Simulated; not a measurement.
Start of a relaxation of (Si)9/(AlP)11 zinc blende (110) superlattice on Si:

```yaml
crystal:
  lattice:
    - [3.86904, 0.00000, 0.00000]
    - [0.00000, 5.46735, 0.00000]
    - [0.00000, 0.00000, 38.95496]
  atoms:
    - { symbol: Si, position: [0.00000, 0.00000, 0.00000] }
    - { symbol: Si, position: [0.50000, 0.25000, 0.00000] }
    - { symbol: Si, position: [0.50000, 0.50000, 0.04966] }
    - { symbol: Si, position: [0.00000, 0.75000, 0.04966] }
    - { symbol: Si, position: [0.00000, 0.00000, 0.09932] }
    - { symbol: Si, position: [0.50000, 0.25000, 0.09932] }
    - { symbol: Si, position: [0.50000, 0.50000, 0.14898] }
    - { symbol: Si, position: [0.00000, 0.75000, 0.14898] }
    - { symbol: Si, position: [0.00000, 0.00000, 0.19864] }
    - { symbol: Si, position: [0.50000, 0.25000, 0.19864] }
    - { symbol: Si, position: [0.50000, 0.50000, 0.24830] }
    - { symbol: Si, position: [0.00000, 0.75000, 0.24830] }
    - { symbol: Si, position: [0.00000, 0.00000, 0.29796] }
    - { symbol: Si, position: [0.50000, 0.25000, 0.29796] }
    - { symbol: Si, position: [0.50000, 0.50000, 0.34762] }
    - { symbol: Si, position: [0.00000, 0.75000, 0.34762] }
    - { symbol: Si, position: [0.00000, 0.00000, 0.39728] }
    - { symbol: Si, position: [0.50000, 0.25000, 0.39728] }
    - { symbol: Al, position: [0.50000, 0.50000, 0.44725] }
    - { symbol: P, position: [0.00000, 0.75000, 0.44725] }
    - { symbol: Al, position: [0.00000, 0.00000, 0.49753] }
    - { symbol: P, position: [0.50000, 0.25000, 0.49753] }
    - { symbol: Al, position: [0.50000, 0.50000, 0.54781] }
    - { symbol: P, position: [0.00000, 0.75000, 0.54781] }
    - { symbol: Al, position: [0.00000, 0.00000, 0.59809] }
    - { symbol: P, position: [0.50000, 0.25000, 0.59809] }
    - { symbol: Al, position: [0.50000, 0.50000, 0.64836] }
    - { symbol: P, position: [0.00000, 0.75000, 0.64836] }
    - { symbol: Al, position: [0.00000, 0.00000, 0.69864] }
    - { symbol: P, position: [0.50000, 0.25000, 0.69864] }
    - { symbol: Al, position: [0.50000, 0.50000, 0.74892] }
    - { symbol: P, position: [0.00000, 0.75000, 0.74892] }
    - { symbol: Al, position: [0.00000, 0.00000, 0.79920] }
    - { symbol: P, position: [0.50000, 0.25000, 0.79920] }
    - { symbol: Al, position: [0.50000, 0.50000, 0.84948] }
    - { symbol: P, position: [0.00000, 0.75000, 0.84948] }
    - { symbol: Al, position: [0.00000, 0.00000, 0.89975] }
    - { symbol: P, position: [0.50000, 0.25000, 0.89975] }
    - { symbol: Al, position: [0.50000, 0.50000, 0.95003] }
    - { symbol: P, position: [0.00000, 0.75000, 0.95003] }
```

The numbers are results of PBE (plane waves to 420 eV, PAW), not measurements. Scalar-relativistic, without spin–orbit coupling. Its k-point mesh 6×5×1, Fermi–Dirac width 0.01 eV.

Held fixed: cell quantities a, b, angles; free forces relaxed under 0.02 eV/Å.

Question: What does it relax into, and how much energy is released?

Answer: The energy falls by 0.175 eV, and the end has space group Pmm2, which the start had and the run cannot lower.

```yaml
crystal:
  lattice:
    - [3.86904, 0.00000, 0.00000]
    - [0.00000, 5.46735, 0.00000]
    - [0.00000, 0.00000, 38.95117]
  atoms:
    - { symbol: Si, position: [0.00000, 0.98525, 0.00049] }
    - { symbol: Si, position: [0.50000, 0.23323, 0.00005] }
    - { symbol: Si, position: [0.50000, 0.47492, 0.05015] }
    - { symbol: Si, position: [0.00000, 0.72433, 0.04928] }
    - { symbol: Si, position: [0.00000, 0.97624, 0.09905] }
    - { symbol: Si, position: [0.50000, 0.22603, 0.09964] }
    - { symbol: Si, position: [0.50000, 0.47602, 0.14912] }
    - { symbol: Si, position: [0.00000, 0.72590, 0.14886] }
    - { symbol: Si, position: [0.00000, 0.97610, 0.19864] }
    - { symbol: Si, position: [0.50000, 0.22599, 0.19864] }
    - { symbol: Si, position: [0.50000, 0.47602, 0.24816] }
    - { symbol: Si, position: [0.00000, 0.72590, 0.24842] }
    - { symbol: Si, position: [0.00000, 0.97624, 0.29823] }
    - { symbol: Si, position: [0.50000, 0.22603, 0.29765] }
    - { symbol: Si, position: [0.50000, 0.47492, 0.34714] }
    - { symbol: Si, position: [0.00000, 0.72433, 0.34800] }
    - { symbol: Si, position: [0.00000, 0.98525, 0.39679] }
    - { symbol: Si, position: [0.50000, 0.23323, 0.39723] }
    - { symbol: Al, position: [0.50000, 0.50808, 0.44706] }
    - { symbol: P, position: [0.00000, 0.76516, 0.44723] }
    - { symbol: Al, position: [0.00000, 0.02038, 0.49740] }
    - { symbol: P, position: [0.50000, 0.27110, 0.49831] }
    - { symbol: Al, position: [0.50000, 0.51903, 0.54831] }
    - { symbol: P, position: [0.00000, 0.77057, 0.54766] }
    - { symbol: Al, position: [0.00000, 0.01875, 0.59805] }
    - { symbol: P, position: [0.50000, 0.27027, 0.59839] }
    - { symbol: Al, position: [0.50000, 0.51878, 0.64851] }
    - { symbol: P, position: [0.00000, 0.77045, 0.64835] }
    - { symbol: Al, position: [0.00000, 0.01868, 0.69864] }
    - { symbol: P, position: [0.50000, 0.27024, 0.69864] }
    - { symbol: Al, position: [0.50000, 0.51878, 0.74878] }
    - { symbol: P, position: [0.00000, 0.77045, 0.74893] }
    - { symbol: Al, position: [0.00000, 0.01875, 0.79923] }
    - { symbol: P, position: [0.50000, 0.27027, 0.79890] }
    - { symbol: Al, position: [0.50000, 0.51903, 0.84897] }
    - { symbol: P, position: [0.00000, 0.77057, 0.84963] }
    - { symbol: Al, position: [0.00000, 0.02038, 0.89989] }
    - { symbol: P, position: [0.50000, 0.27110, 0.89897] }
    - { symbol: Al, position: [0.50000, 0.50808, 0.95022] }
    - { symbol: P, position: [0.00000, 0.76516, 0.95005] }
```
